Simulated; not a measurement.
**CdI2, response to strain**

The parent structure is CdI₂ in the CdI2 type structure (space group P-3m1, No. 164; a = 4.1527 Å, c = 6.5508 Å; layered, stacked along the Cartesian z axis).

Strains are applied to the cell and any free atomic positions relax.

All numbers come from PBEsol-D3(BJ) (plane waves to 420 eV, PAW, no spin-orbit coupling).

Notes on the quantities. pressure: mean of the normal stresses, compression positive; energy relative to the base: free energy F.

```json
[
 {"change": "base", "pressure": "0.00 GPa", "smallest direct gap": "2.56 eV", "band gap": "2.17 eV", "energy relative to the base": "0 meV/atom", "volume per atom": "32.61 Å³"},
 {"change": "isotropic strain −3.00 %", "pressure": "3.10 GPa", "smallest direct gap": "2.69 eV", "band gap": "1.95 eV", "energy relative to the base": "+25 meV/atom", "volume per atom": "29.76 Å³"},
 {"change": "isotropic strain −2.50 %", "pressure": "2.46 GPa", "smallest direct gap": "2.69 eV", "band gap": "2.02 eV", "energy relative to the base": "+17 meV/atom", "volume per atom": "30.23 Å³"},
 {"change": "isotropic strain −2.00 %", "pressure": "1.87 GPa", "smallest direct gap": "2.68 eV", "band gap": "2.05 eV", "energy relative to the base": "+10 meV/atom", "volume per atom": "30.69 Å³"},
 {"change": "isotropic strain −0.50 %", "pressure": "0.39 GPa", "smallest direct gap": "2.59 eV", "band gap": "2.14 eV", "energy relative to the base": "+0.6 meV/atom", "volume per atom": "32.12 Å³"},
 {"change": "isotropic strain +1.00 %", "pressure": "-0.69 GPa", "smallest direct gap": "2.49 eV", "band gap": "2.23 eV", "energy relative to the base": "+2.2 meV/atom", "volume per atom": "33.60 Å³"},
 {"change": "isotropic strain +1.50 %", "pressure": "-0.98 GPa", "smallest direct gap": "2.46 eV", "band gap": "2.26 eV", "energy relative to the base": "+4.8 meV/atom", "volume per atom": "34.10 Å³"},
 {"change": "isotropic strain +2.00 %", "pressure": "-1.24 GPa", "smallest direct gap": "2.43 eV", "band gap": "2.28 eV", "energy relative to the base": "+8.3 meV/atom", "volume per atom": "34.61 Å³"},
 {"change": "isotropic strain +2.50 %", "pressure": "-1.47 GPa", "smallest direct gap": "2.40 eV", "band gap": "2.31 eV", "energy relative to the base": "+13 meV/atom", "volume per atom": "35.12 Å³"},
 {"change": "isotropic strain +3.00 %", "pressure": "-1.69 GPa", "smallest direct gap": "2.38 eV", "band gap": "2.33 eV", "energy relative to the base": "+18 meV/atom", "volume per atom": "35.64 Å³"}
]
```

Spin-orbit coupling, missing from the scalar runs, can matter with I. Stability against distortions was not tested.

The program is an electronic-structure code.
